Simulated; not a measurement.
Consider MoN in the rock salt structure (space group Fm-3m, No. 225; a = 4.337 Å; a model cell, its experimental status unchecked; relaxed with 0.1 eV smearing). Axes: x, y, z lie along the cube axes.

(Cell as relaxed with PBE.)

Levels (PAW): PBE (420 eV, no spin-orbit coupling); PBEsol (420 eV, no SOC).

Each level relaxes its own structure.

```csv
base,PBE,PBEsol
volume per atom,10.20 Å³,9.90 Å³
lattice parameter a,4.337 Å,4.294 Å
band gap,zero,zero
```

Now apply this change: biaxial strain +1.29 %, plane normal [001], relaxed out of plane (Cartesian); in-plane vectors clamped, the third vector and the atoms free.

| quantity | PBE | PBEsol |
|---|---|---|
| out-of-plane strain | -0.87 % | ___ |
| energy relative to the base (free energy F) | +6.3 meV/atom | ___ |
| pressure (mean of the normal stresses, compression positive) | -4.9 GPa | ___ |

Task: Predict the PBEsol column.

Result: 
- out-of-plane strain, PBEsol: -0.81 %
- energy relative to the base (free energy F), PBEsol: +7.0 meV/atom
- pressure (mean of the normal stresses, compression positive), PBEsol: -5.7 GPa

PBE's out-of-plane strain lies 0.06 % below PBEsol's; PBE's energy relative to the base lies 0.7 meV/atom below PBEsol's; PBE's pressure lies 0.71 GPa above PBEsol's. Neither level is exact; PBEsol is the comparison here, not a measurement.

Whether these cells are dynamically stable was not tested. The final runs are not spin-polarised. An odd electron count without spin: MoN.
